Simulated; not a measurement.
The starting structures come from a database of crystals and need not be the phases stable at ambient conditions.

By PBEsol, the system below comes out a metal.

Consider the following.

```yaml
crystal:
  lattice:
    - [3.58523, 0.00000, 0.00000]
    - [0.00000, 5.57149, 0.00000]
    - [0.00000, 0.00000, 6.27619]
  atoms:
    - { symbol: Ge, position: [0.25000, 0.80635, 0.57880] }
    - { symbol: Ge, position: [0.75000, 0.19365, 0.42120] }
    - { symbol: Ge, position: [0.75000, 0.69365, 0.07880] }
    - { symbol: Ge, position: [0.25000, 0.30635, 0.92120] }
    - { symbol: Ir, position: [0.25000, 0.99777, 0.20946] }
    - { symbol: Ir, position: [0.75000, 0.00223, 0.79054] }
    - { symbol: Ir, position: [0.75000, 0.50223, 0.70946] }
    - { symbol: Ir, position: [0.25000, 0.49777, 0.29054] }
```

Space group of this cell: Pnma. The cell is taken as given; by PBEsol its mean pressure is -2.5 GPa.

The current flows along the normal of the first two printed cell vectors. No spin-orbit coupling; the value is a mean over 0.1 eV about the Fermi level.

Problem. Predict the ballistic conductance per area from PBEsol.

Solution. 0.66 × 10¹⁵ S/m² for both spins.
